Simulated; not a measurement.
```
CELL_PARAMETERS angstrom
      3.77498     0.00000     0.00000
     -1.88749     3.26923     0.00000
      0.00000     0.00000    45.72556
ATOMIC_POSITIONS crystal
  La 0.00000 0.00000 0.00072
  La 0.66667 0.33333 0.06667
  La 0.33333 0.66667 0.13261
  La 0.66667 0.33333 0.19980
  La 0.33333 0.66667 0.26687
  La 0.66667 0.33333 0.33406
  La 0.33333 0.66667 0.40000
  La 0.00000 0.00000 0.46594
  La 0.33333 0.66667 0.53313
  La 0.00000 0.00000 0.60020
  La 0.33333 0.66667 0.66739
  La 0.00000 0.00000 0.73333
  La 0.66667 0.33333 0.79928
  La 0.00000 0.00000 0.86646
  La 0.66667 0.33333 0.93354
```

These are PBE (plane waves to 420 eV, PAW) values and carry that method's errors. Spin–orbit coupling is left out. Its k-point mesh 27×27×3, Fermi–Dirac width 0.1 eV.

Question: Which polytype is this, and how does it compare with the cubic form?

Answer: La 15R (hchhh), stacking ACBCBCBABABACAC, hexagonality 80 %, space group R-3m (a stacking that need not occur in nature); +14 meV/atom against 3C, layer spacing over a = 0.8075 (ideal 0.8165).
